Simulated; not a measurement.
We look at the energy of the reaction as written. Reaction: cell B + 1/2 H2 (gas) + CH4 (gas) → cell A + 2 H2O (gas). The sign is products less reactants.

Cell A: a slab of composition C49H17O18Si56 built on SiC (4H, P6₃mc) (0001), with 72 atoms on that crystal's sites, 140 atoms, hexagonal cell of 10.71 Å (99.4 Å²), symmetry Cm within 0.02 Å, 15.2 Å thick under 16 Å of vacuum, in-plane vectors held at the crystal's; planes from bottom to top: H12 | C12 | Si12 | C12 | Si12 | C12 | Si12 | C12 | Si12 | CH3O6 | Si6 | Si2O12 | H2, its two faces unlike (dipole correction applied); spin state with PBE: net moment 1.0 μB a cell, k-point mesh 3×3×1.
```xyz
140
Lattice="10.7108 0.0000 0.0000 -5.3554 9.2758 0.0000 0.0000 0.0000 31.0757" Properties=species:S:1:pos:R:3 pbc="T T T"
C      5.3581     9.2805     9.1206
Si     0.8958     1.5515     9.7157
C      0.8966     1.5530    11.6077
Si    -3.5627     9.2889    12.2465
C      1.7984     0.0168    14.1412
Si     0.8821     1.5278    14.8233
C      0.8651     1.4984    16.7764
Si     5.2696     9.1272    17.2776
C     -0.0008     3.0967     9.1251
Si    -1.7781     9.2793     9.7260
C     -1.7758     9.2784    11.6219
Si     1.7845     3.0908    12.2693
C      1.7806     3.0841    14.1852
Si    -1.7792     9.2799    14.8061
C      3.5785    -0.0003    16.7147
Si    -0.0073     3.0801    17.3327
C      2.6822     1.5477     9.1251
Si     8.9252     3.0997     9.7260
C      8.9233     3.1014    11.6219
Si     9.8258     1.5590    12.2465
C     -0.8847     1.5659    14.1412
Si     8.9262     3.0991    14.8061
C     -1.7895     3.0989    16.7147
Si     2.6710     1.5337    17.3327
O     -0.0003     3.1035    18.9710
Si    -0.0095     3.0801    20.5934
O      2.6879     1.5515    18.9710
Si     2.6722     1.5318    20.5934
O     -1.3414     2.2761    21.1005
O      2.6418    -0.0236    21.1005
O      1.3366     2.3151    21.1302
H      5.3582     9.2806     8.0147
H     -0.0074     3.1018     8.0193
H      2.6899     1.5445     8.0193
C      8.0377     4.6459     9.1256
Si    -1.7782     6.1900     9.7267
C     -1.7758     6.1906    11.6229
Si    -0.8912     4.6423    12.2656
C     -0.8923     4.6415    14.1690
Si    -1.7747     6.1878    14.8080
C     -1.7593     6.1952    16.7165
Si    -2.6773     4.6583    17.3444
C     -2.6698     7.7345     9.1245
Si     0.8939     4.6386     9.7261
C      0.8927     4.6363    11.6219
Si    -0.8826     7.7347    12.2718
C     -0.8742     7.7347    14.1890
Si     0.8894     4.6391    14.8004
C      0.8820     4.6284    16.7032
Si    -2.6802     7.7295    17.2926
C      0.0044     6.1862     9.1260
Si     6.2545     7.7343     9.7154
C      6.2580     7.7342    11.6092
Si     7.1487     6.1803    12.2490
C      7.1555     6.1770    14.1458
Si    -4.4434     7.7353    14.7177
C     -4.3997     7.7346    16.5616
Si     0.0295     6.1865    17.3435
O     -2.8135     7.6960    18.9371
Si    -2.7430     7.7021    20.5676
O      0.0548     6.1816    18.9840
Si    -0.0146     6.1728    20.6073
O     -4.0559     6.9405    21.1464
O     -0.0315     4.6221    21.1426
O     -1.3867     6.9346    21.0720
H      8.0452     4.6494     8.0199
H     -2.6601     7.7341     8.0188
H      0.0029     6.1789     8.0202
C      0.0046     9.2838     9.1256
Si     6.2498     1.5550     9.7267
C      6.2491     1.5574    11.6229
Si     1.7780     9.2811    12.2490
C      1.7717     9.2854    14.1458
Si     6.2462     1.5570    14.8080
C      6.2448     1.5739    16.7165
Si     5.3728     0.0105    17.3444
C      5.3552     3.0969     9.1260
Si     3.5709     9.2837     9.7154
C      3.5690     9.2868    11.6092
Si     7.1398     3.1030    12.2718
C      7.1355     3.1102    14.1890
Si     8.9206     0.0196    14.7177
C      8.8982     0.0570    16.5616
Si     5.3430     3.1188    17.3435
C      8.0332     1.5552     9.1245
Si     3.5702     3.0934     9.7261
C      3.5688     3.0913    11.6219
Si     4.4660     1.5494    12.2656
C      4.4658     1.5480    14.1690
Si     3.5729     3.0898    14.8004
C      3.5673     3.0780    16.7032
Si     8.0341     1.5437    17.2926
O      5.3260     3.1383    18.9840
Si     5.3531     3.0737    20.6073
O      8.0716     1.4114    18.9371
Si     8.0417     1.4755    20.5676
O      4.0186     2.2838    21.1426
O      8.0386    -0.0423    21.1464
O      6.6989     2.2664    21.0720
H      0.0039     9.2920     8.0199
H      5.3496     3.0920     8.0202
H      8.0279     1.5634     8.0188
C      2.6779     4.6382     9.1250
Si     3.5712     6.1856     9.7154
C      3.5697     6.1829    11.6092
Si     4.4710     4.6340    12.2465
C      4.4717     4.6269    14.1409
Si     3.5659     6.1763    14.7103
C      3.5472     6.1440    16.5490
Si     2.6827     4.6465    17.2731
C      2.6800     7.7346     9.1207
Si     6.2516     4.6420     9.7172
C      6.2527     4.6407    11.6093
Si     4.4662     7.7356    12.2281
C      4.4667     7.7366    14.1152
Si     6.2374     4.6669    14.8295
C      6.2172     4.6977    16.7828
Si     2.8587     7.7336    17.2778
C      5.3584     6.1882     9.1207
Si     0.8943     7.7351     9.7172
C      0.8926     7.7354    11.6093
Si     1.7777     6.1890    12.2465
C      1.7711     6.1861    14.1409
Si     0.9230     7.7352    14.8295
C      0.9597     7.7331    16.7828
Si     5.2681     6.3425    17.2778
Si     2.6130     7.7207    21.7693
Si     5.3798     6.1233    21.7693
O      1.2927     6.9427    21.1901
O      5.3663     4.5908    21.1901
O      3.9710     6.8779    21.3902
H      2.6732     4.6301     8.0192
H      2.6789     7.7345     8.0147
H      5.3589     6.1872     8.0147
C      4.4636     7.7312    18.4443
H      2.4924     7.8217    23.2373
H      5.5276     6.0693    23.2373
H     -2.6465     4.6457    18.8401
H      5.3466     0.0309    18.8401
H      2.7364     4.7395    18.7673
```

Cell B: a slab of composition C48H16O20Si56 built on SiC (4H, P6₃mc) (0001), with 72 atoms on that crystal's sites, 140 atoms, hexagonal cell of 10.71 Å (99.4 Å²), symmetry P31m within 0.02 Å, 13.1 Å thick under 16 Å of vacuum, in-plane vectors held at the crystal's; planes from bottom to top: H12 | C12 | Si12 | C12 | Si12 | C12 | Si12 | C12 | Si12 | H4O8 | Si8 | O12, its two faces unlike (dipole correction applied); spin state with PBE: run without spin, k-point mesh 3×3×1.
```yaml
crystal:
  lattice:
    - [10.71078, 0.00000, 0.00000]
    - [-5.35539, 9.27581, 0.00000]
    - [0.00000, 0.00000, 29.11453]
  atoms:
    - { symbol: C, position: [0.00000, 0.00000, 0.31354] }
    - { symbol: Si, position: [0.16667, 0.16667, 0.33405] }
    - { symbol: C, position: [0.16669, 0.16669, 0.39912] }
    - { symbol: Si, position: [0.16662, 0.00000, 0.42107] }
    - { symbol: C, position: [0.16659, 0.00000, 0.48636] }
    - { symbol: Si, position: [0.16679, 0.16679, 0.50808] }
    - { symbol: C, position: [0.16730, 0.16730, 0.57332] }
    - { symbol: Si, position: [0.00000, 0.00000, 0.59439] }
    - { symbol: C, position: [0.16667, 0.33333, 0.31354] }
    - { symbol: Si, position: [0.33333, 0.00000, 0.33405] }
    - { symbol: C, position: [0.33331, 0.00000, 0.39912] }
    - { symbol: Si, position: [0.33338, 0.33338, 0.42107] }
    - { symbol: C, position: [0.33341, 0.33341, 0.48636] }
    - { symbol: Si, position: [0.33321, 0.00000, 0.50808] }
    - { symbol: C, position: [0.33270, 0.00000, 0.57332] }
    - { symbol: Si, position: [0.16667, 0.33333, 0.59449] }
    - { symbol: C, position: [0.33333, 0.16667, 0.31354] }
    - { symbol: Si, position: [0.00000, 0.33333, 0.33405] }
    - { symbol: C, position: [0.00000, 0.33331, 0.39912] }
    - { symbol: Si, position: [0.00000, 0.16662, 0.42107] }
    - { symbol: C, position: [0.00000, 0.16659, 0.48636] }
    - { symbol: Si, position: [0.00000, 0.33321, 0.50808] }
    - { symbol: C, position: [0.00000, 0.33270, 0.57332] }
    - { symbol: Si, position: [0.33333, 0.16667, 0.59449] }
    - { symbol: O, position: [0.16667, 0.33333, 0.65075] }
    - { symbol: Si, position: [0.16667, 0.33333, 0.70665] }
    - { symbol: O, position: [0.33333, 0.16667, 0.65075] }
    - { symbol: Si, position: [0.33333, 0.16667, 0.70665] }
    - { symbol: O, position: [0.00000, 0.25019, 0.72498] }
    - { symbol: O, position: [0.25019, 0.00000, 0.72498] }
    - { symbol: O, position: [0.24981, 0.24981, 0.72498] }
    - { symbol: H, position: [0.00000, 0.00000, 0.27556] }
    - { symbol: H, position: [0.16667, 0.33333, 0.27556] }
    - { symbol: H, position: [0.33333, 0.16667, 0.27556] }
    - { symbol: C, position: [0.00000, 0.50000, 0.31354] }
    - { symbol: Si, position: [0.16667, 0.66667, 0.33405] }
    - { symbol: C, position: [0.16669, 0.66669, 0.39912] }
    - { symbol: Si, position: [0.16662, 0.50000, 0.42107] }
    - { symbol: C, position: [0.16659, 0.50000, 0.48636] }
    - { symbol: Si, position: [0.16679, 0.66679, 0.50808] }
    - { symbol: C, position: [0.16730, 0.66730, 0.57332] }
    - { symbol: Si, position: [0.00000, 0.50000, 0.59439] }
    - { symbol: C, position: [0.16667, 0.83333, 0.31354] }
    - { symbol: Si, position: [0.33333, 0.50000, 0.33405] }
    - { symbol: C, position: [0.33331, 0.50000, 0.39912] }
    - { symbol: Si, position: [0.33338, 0.83338, 0.42107] }
    - { symbol: C, position: [0.33341, 0.83341, 0.48636] }
    - { symbol: Si, position: [0.33321, 0.50000, 0.50808] }
    - { symbol: C, position: [0.33270, 0.50000, 0.57332] }
    - { symbol: Si, position: [0.16667, 0.83333, 0.59449] }
    - { symbol: C, position: [0.33333, 0.66667, 0.31354] }
    - { symbol: Si, position: [0.00000, 0.83333, 0.33405] }
    - { symbol: C, position: [0.00000, 0.83331, 0.39912] }
    - { symbol: Si, position: [0.00000, 0.66662, 0.42107] }
    - { symbol: C, position: [0.00000, 0.66659, 0.48636] }
    - { symbol: Si, position: [0.00000, 0.83321, 0.50808] }
    - { symbol: C, position: [0.00000, 0.83270, 0.57332] }
    - { symbol: Si, position: [0.33333, 0.66667, 0.59449] }
    - { symbol: O, position: [0.16667, 0.83333, 0.65075] }
    - { symbol: Si, position: [0.16667, 0.83333, 0.70665] }
    - { symbol: O, position: [0.33333, 0.66667, 0.65075] }
    - { symbol: Si, position: [0.33333, 0.66667, 0.70665] }
    - { symbol: O, position: [0.00000, 0.75019, 0.72498] }
    - { symbol: O, position: [0.25019, 0.50000, 0.72498] }
    - { symbol: O, position: [0.24981, 0.74981, 0.72498] }
    - { symbol: H, position: [0.00000, 0.50000, 0.27556] }
    - { symbol: H, position: [0.16667, 0.83333, 0.27556] }
    - { symbol: H, position: [0.33333, 0.66667, 0.27556] }
    - { symbol: C, position: [0.50000, 0.00000, 0.31354] }
    - { symbol: Si, position: [0.66667, 0.16667, 0.33405] }
    - { symbol: C, position: [0.66669, 0.16669, 0.39912] }
    - { symbol: Si, position: [0.66662, 0.00000, 0.42107] }
    - { symbol: C, position: [0.66659, 0.00000, 0.48636] }
    - { symbol: Si, position: [0.66679, 0.16679, 0.50808] }
    - { symbol: C, position: [0.66730, 0.16730, 0.57332] }
    - { symbol: Si, position: [0.50000, 0.00000, 0.59439] }
    - { symbol: C, position: [0.66667, 0.33333, 0.31354] }
    - { symbol: Si, position: [0.83333, 0.00000, 0.33405] }
    - { symbol: C, position: [0.83331, 0.00000, 0.39912] }
    - { symbol: Si, position: [0.83338, 0.33338, 0.42107] }
    - { symbol: C, position: [0.83341, 0.33341, 0.48636] }
    - { symbol: Si, position: [0.83321, 0.00000, 0.50808] }
    - { symbol: C, position: [0.83270, 0.00000, 0.57332] }
    - { symbol: Si, position: [0.66667, 0.33333, 0.59449] }
    - { symbol: C, position: [0.83333, 0.16667, 0.31354] }
    - { symbol: Si, position: [0.50000, 0.33333, 0.33405] }
    - { symbol: C, position: [0.50000, 0.33331, 0.39912] }
    - { symbol: Si, position: [0.50000, 0.16662, 0.42107] }
    - { symbol: C, position: [0.50000, 0.16659, 0.48636] }
    - { symbol: Si, position: [0.50000, 0.33321, 0.50808] }
    - { symbol: C, position: [0.50000, 0.33270, 0.57332] }
    - { symbol: Si, position: [0.83333, 0.16667, 0.59449] }
    - { symbol: O, position: [0.66667, 0.33333, 0.65075] }
    - { symbol: Si, position: [0.66667, 0.33333, 0.70665] }
    - { symbol: O, position: [0.83333, 0.16667, 0.65075] }
    - { symbol: Si, position: [0.83333, 0.16667, 0.70665] }
    - { symbol: O, position: [0.50000, 0.25019, 0.72498] }
    - { symbol: O, position: [0.75019, 0.00000, 0.72498] }
    - { symbol: O, position: [0.74981, 0.24981, 0.72498] }
    - { symbol: H, position: [0.50000, 0.00000, 0.27556] }
    - { symbol: H, position: [0.66667, 0.33333, 0.27556] }
    - { symbol: H, position: [0.83333, 0.16667, 0.27556] }
    - { symbol: C, position: [0.50000, 0.50000, 0.31354] }
    - { symbol: Si, position: [0.66667, 0.66667, 0.33405] }
    - { symbol: C, position: [0.66669, 0.66669, 0.39912] }
    - { symbol: Si, position: [0.66662, 0.50000, 0.42107] }
    - { symbol: C, position: [0.66659, 0.50000, 0.48636] }
    - { symbol: Si, position: [0.66679, 0.66679, 0.50808] }
    - { symbol: C, position: [0.66730, 0.66730, 0.57332] }
    - { symbol: Si, position: [0.50000, 0.50000, 0.59439] }
    - { symbol: C, position: [0.66667, 0.83333, 0.31354] }
    - { symbol: Si, position: [0.83333, 0.50000, 0.33405] }
    - { symbol: C, position: [0.83331, 0.50000, 0.39912] }
    - { symbol: Si, position: [0.83338, 0.83338, 0.42107] }
    - { symbol: C, position: [0.83341, 0.83341, 0.48636] }
    - { symbol: Si, position: [0.83321, 0.50000, 0.50808] }
    - { symbol: C, position: [0.83270, 0.50000, 0.57332] }
    - { symbol: Si, position: [0.66667, 0.83333, 0.59449] }
    - { symbol: C, position: [0.83333, 0.66667, 0.31354] }
    - { symbol: Si, position: [0.50000, 0.83333, 0.33405] }
    - { symbol: C, position: [0.50000, 0.83331, 0.39912] }
    - { symbol: Si, position: [0.50000, 0.66662, 0.42107] }
    - { symbol: C, position: [0.50000, 0.66659, 0.48636] }
    - { symbol: Si, position: [0.50000, 0.83321, 0.50808] }
    - { symbol: C, position: [0.50000, 0.83270, 0.57332] }
    - { symbol: Si, position: [0.83333, 0.66667, 0.59449] }
    - { symbol: O, position: [0.66667, 0.83333, 0.65075] }
    - { symbol: Si, position: [0.66667, 0.83333, 0.70665] }
    - { symbol: O, position: [0.83333, 0.66667, 0.65075] }
    - { symbol: Si, position: [0.83333, 0.66667, 0.70665] }
    - { symbol: O, position: [0.50000, 0.75019, 0.72498] }
    - { symbol: O, position: [0.75019, 0.50000, 0.72498] }
    - { symbol: O, position: [0.74981, 0.74981, 0.72498] }
    - { symbol: H, position: [0.50000, 0.50000, 0.27556] }
    - { symbol: H, position: [0.66667, 0.83333, 0.27556] }
    - { symbol: H, position: [0.83333, 0.66667, 0.27556] }
    - { symbol: H, position: [0.00000, 0.00000, 0.64575] }
    - { symbol: H, position: [0.00000, 0.50000, 0.64575] }
    - { symbol: H, position: [0.50000, 0.00000, 0.64575] }
    - { symbol: H, position: [0.50000, 0.50000, 0.64575] }
```

Reference: an isolated H2O molecule (singlet) in a box of 11 × 13 × 13 Å.

Reference: an isolated H2 molecule (singlet) in a box of 11 × 11 × 13 Å.

Reference: an isolated CH4 molecule (singlet) in a box of 12 × 12 × 13 Å.

Plane-wave PAW calculations with the program, its default PAW set, cutoff 420 eV, 500 eV for r2SCAN. The structures are at rest with PBE, within the held lattices; other levels are single points on them. HSE06 runs on coarser k-point meshes, mended by the PBE difference between the two meshes. Neutral cells; Fermi-Dirac smearing of at most 0.05 eV in the solids, energies taken to zero width. The lattices are those relaxed with PBE or held as stated, so at other levels the solids can be strained, which adds to the spread. Larger cells are relaxed from a start prepared with the learned potential CHGNet, on a coarser mesh till forces fall under 0.03 eV/Å, which some starts already meet. A dispersion term (D3(BJ), or D4 for r2SCAN) was computed beside these levels and is taken off wherever the name lacks it. The PAW files were made for PBE and serve at the other functionals too. Space groups of crystals are read within 0.01 Å. Nuclei at rest; no vibrational terms. No structure search was made; lower ones may exist. Spin states are those reached from the starting moments, not proven ground states. No correction for cell size. Cell A has symmetry Cm within 0.02 Å and got no random move, so less symmetric positions, which may lie lower, weren't tried. Cell B has symmetry P31m within 0.02 Å and got no random move, so less symmetric positions, which may lie lower, weren't tried.

Q: Predict the value from PBE.

A: 10.22 eV, for cell B + 1/2 H2 (gas) + CH4 (gas) → cell A + 2 H2O (gas).

Q: How does the value move with the functional?

A: 
| Functional | value (eV) | less PBE |
|---|---|---|
| r2SCAN | 11.38 | 1.16 |
| HSE06 | 10.98 | 0.76 |

The levels shown span 1.16 eV, from PBE (10.22) to r2SCAN (11.38).
